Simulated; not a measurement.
**Pt: biaxial strain −0.50 %, plane normal [001], relaxed out of plane**

The parent structure is Pt in the fcc (Cu type) structure (space group Fm-3m, No. 225; a = 3.9721 Å; relaxed with 0.1 eV smearing). Axes: x, y, z lie along the cube axes.

One thing is altered: biaxial strain −0.50 %, plane normal [001], relaxed out of plane (Cartesian); in-plane vectors clamped, the third vector and the atoms free.

Computed with PBE (PAW; 420 eV plane waves; no SOC). Γ-centred 28×28×28 mesh, Fermi–Dirac width 0.1 eV.

* **Volume per atom**: 15.62 Å³ (base 15.67 Å³)
* **Space group**: I4/mmm (No. 139) (base Fm-3m (No. 225))
* **Shortest interatomic distance**: 5.281 bohr (base 5.308 bohr)
* **Energy relative to the base (free energy F)**: +0.6 meV/atom
* **Pressure (mean of the normal stresses, compression positive)**: 0.8 GPa (base 0.0 GPa)
* **Band gap**: zero (base zero)
* **Out-of-plane strain**: +0.70 %
* **Mean in-plane stress (compression positive)**: +1.1 GPa

Final structure (turned so that z lies along the plane normal):

```yaml
crystal:
  lattice:
    - [2.79463, 0.00000, 0.00000]
    - [0.00000, 2.79463, 0.00000]
    - [1.39731, -1.39731, 1.99998]
  atoms:
    - { symbol: Pt, position: [0.00000, 0.00000, 0.00000] }
```

Cost of the whole job for the changed cell (relaxation, final SCF and bands): around 70 core-seconds (rough).

No phonon test of stability was made. All final runs are without spin polarisation.
